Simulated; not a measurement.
Start from GeS (space group Pnma, No. 62; a = 10.097 Å, b = 3.644 Å, c = 4.019 Å; layered, stacked along the Cartesian x axis).

Method: plane-wave PAW DFT at the PBEsol-D3(BJ) level (unnamed code 420 eV), spin-orbit coupling left out.

Base values:

* **Gap between the host's bands**: 0.56 eV

One thing is altered: 1.04 holes added to each cell, a density of 7.0×10^21 cm⁻³, with a uniform compensating background at fixed cell and a 300 K Fermi–Dirac width.

What does the calculation give for the gap between the host's bands, Fermi level from band edge and largest internal atomic displacement after the change?

The gap between the host's bands grows by 0.13 eV (0.56 eV → 0.69 eV); the Fermi level relative to the doped band's edge (positive inside the band; to 0.05 eV) amounts to +0.55 eV; the largest internal atomic displacement is 0.036 Å.

Charged cell with a jellium background: band edges are those of the host's band count, energies are not comparable with the neutral cell, and many-body gap narrowing is missing. No phonon test of stability was made. The D3 term's C6 switches between coordination references near this geometry, which can add small steps to energies.
